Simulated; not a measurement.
Consider a 32-atom cell of (Si,Sn) started in the hexagonal diamond (lonsdaleite) structure, site fractions Si 0.875, Sn 0.125, short-range order 0.00 in the first shell of the mixed sites (0 is random, a negative value favours unlike neighbours), space group P1 at the end. Its start:

```yaml
crystal:
  lattice:
    - [-0.00372, -6.86217, -6.54149]
    - [0.00295, 6.85688, -6.53594]
    - [7.91764, 0.00650, 6.53918]
  atoms:
    - { symbol: Si, position: [0.68257, 0.51258, 0.25533] }
    - { symbol: Sn, position: [0.30450, 0.63375, 0.99960] }
    - { symbol: Si, position: [0.80269, 0.13442, 0.00309] }
    - { symbol: Si, position: [0.43334, 0.26003, 0.74570] }
    - { symbol: Si, position: [0.54836, 0.88490, 0.49972] }
    - { symbol: Si, position: [0.06686, 0.40186, 0.49547] }
    - { symbol: Si, position: [0.17219, 0.01178, 0.25399] }
    - { symbol: Si, position: [0.91808, 0.75264, 0.74646] }
    - { symbol: Si, position: [0.44459, 0.11318, 0.49645] }
    - { symbol: Si, position: [0.07427, 0.23947, 0.24742] }
    - { symbol: Si, position: [0.59176, 0.74411, 0.26722] }
    - { symbol: Si, position: [0.17633, 0.86895, 0.00105] }
    - { symbol: Si, position: [0.33157, 0.48293, 0.73414] }
    - { symbol: Si, position: [0.80433, 0.97211, 0.75067] }
    - { symbol: Si, position: [0.95044, 0.62010, 0.50052] }
    - { symbol: Si, position: [0.69756, 0.36406, 0.00224] }
    - { symbol: Si, position: [0.61642, 0.31164, 0.50170] }
    - { symbol: Si, position: [0.26114, 0.43316, 0.25971] }
    - { symbol: Si, position: [0.75890, 0.90524, 0.23382] }
    - { symbol: Sn, position: [0.39260, 0.05458, 0.00687] }
    - { symbol: Si, position: [0.51265, 0.67438, 0.74365] }
    - { symbol: Sn, position: [0.01362, 0.16992, 0.76395] }
    - { symbol: Si, position: [0.13569, 0.79774, 0.49354] }
    - { symbol: Si, position: [0.87780, 0.55269, 0.00227] }
    - { symbol: Si, position: [0.49377, 0.34711, 0.26597] }
    - { symbol: Si, position: [0.10846, 0.45936, 0.02316] }
    - { symbol: Si, position: [0.62878, 0.93546, 0.99488] }
    - { symbol: Si, position: [0.25036, 0.06634, 0.73144] }
    - { symbol: Si, position: [0.36509, 0.70037, 0.50046] }
    - { symbol: Sn, position: [0.85440, 0.20407, 0.47914] }
    - { symbol: Si, position: [0.99217, 0.81860, 0.24857] }
    - { symbol: Si, position: [0.73871, 0.57247, 0.75181] }
```

The mixing enthalpy is taken against the end members in the hexagonal diamond (lonsdaleite) type (which need not be the stable form of Si and Sn), relaxed in the same cell and mesh.

Levels used, each named beside its values: PBE (plane waves to 420 eV, PAW); PBE with spin-orbit coupling (plane waves to 420 eV, PAW); HSE06 (plane waves to 420 eV, PAW). Geometries and values that name no level are of the first. Values not marked SOC have no spin–orbit coupling. Its k-point mesh 3×3×3, Fermi–Dirac width 0.01 eV. HSE06 ran on a mesh of its own (2×2×2); its gap is taken over that mesh alone, so the true HSE06 gap may be smaller, and its difference from the PBE gaps, which include points off the mesh, is not purely the functional's.

| end member | weight | volume per atom (Å³) |
|---|---|---|
| Si | 0.875 | 20.44 |
| Sn | 0.125 | 36.76 |

Q: Predict the alloy's volume, bond lengths, mixing enthalpy and gap.

A: 
- volume per atom = 22.02 Å³
- Si–Si bonds = 2.384 Å on average, from 2.330 to 2.431 (49)
- Si–Sn bonds = 2.575 Å on average, from 2.546 to 2.605 (14)
- Sn–Sn bonds = 2.754 Å on average, from 2.754 to 2.754 (1)
- mixing enthalpy per site of the mixed sublattice = 63 meV
- departure of the mean lattice parameter from Vegard's line = -0.2 %
- PBE gap over the mesh and listed points off it = 0.34 eV
- HSE06 gap (2×2×2 mesh) = 0.86 eV
- PBE+SOC gap over the mesh and listed points off it = 0.31 eV
